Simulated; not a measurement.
Band offset of CdS/MgSe (0001) on CdS by the potential line-up, from a (0001) superlattice of 6 layers of CdS and 6 of MgSe (both in the wurtzite type), in-plane lattice that of CdS; the cell holds Cd6S6Mg6Se6 (MgSe held in this type, which need not be the stable form). Offsets are the edge of MgSe less that of CdS.

Levels used, each named beside its values: PBE (plane waves to 420 eV, PAW); r2SCAN (plane waves to 500 eV, PAW); HSE06 (plane waves to 420 eV, PAW); HSE06 with spin-orbit coupling (plane waves to 420 eV, PAW). Geometries and values that name no level are of the first. Values not marked SOC have no spin–orbit coupling; PBE gaps are too small against experiment. Its k-point mesh 9×9×1, Fermi–Dirac width 0.01 eV. HSE06 ran on meshes of its own (6×6×1, 6×6×3); its edges and gaps are taken over the mesh and over extra points off it, mostly where PBE has its edges.

| quantity (eV) | CdS | MgSe |
|---|---|---|
| valence edge over the bulk's mean potential (HSE06) | 0.252 | -0.267 |
| conduction edge over the same (HSE06) | 2.374 | 3.330 |

In the superlattice the mean electrostatic potential energy in MgSe lies +0.390 eV against that in CdS (PBE). Wurtzite layers are polar along (0001), so fields can run through them and the two interfaces of the cell differ; the offsets here compare the layers' mean potentials and are not those of one single interface.

Task: Work out the offsets.

Result (HSE06 band edges with the PBE line-up): Valence: -0.267 − (0.252) + (+0.390) = -0.129 eV. Conduction: 3.330 − (2.374) + (+0.390) = +1.346 eV.
